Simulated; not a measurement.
## Tetragonal perovskite PbTiO3: band gap by level of theory

No measured value is used here.

| level (code) | value (eV) | cell (Å³/atom) |
|---|---|---|
| LDA+SOC | 1.64 (indirect) | 12.66 |
| PBEsol+SOC | ___ | 12.66 |
| RPBE | 1.77 | 12.66 |
| PBE-D4 | 1.88 | 13.34 |
| r²SCAN+rVV10 | 2.04 | 12.65 |
| B3LYP (VWN-RPA form) | ___ | 12.66 |

**Question.** Complete the blanks.

**Answer.** 
- PBEsol+SOC, value (eV): 1.67 (indirect)
- B3LYP (VWN-RPA form), value (eV): 3.31

Computed values are for a static lattice. Levels without +SOC have no spin–orbit coupling; where heavier elements are present it shifts gaps, mostly down, and can invert bands.  Values are at the measured cell (atoms relaxed with PBEsol); PBE-D4 at the level's own relaxed cell; r²SCAN+rVV10 at the level's own relaxed cell. Cutoffs and k meshes differ between the levels. The program's density-functional and Hartree–Fock values are scalar-relativistic unless marked +SOC, with PAW data made under PBE.
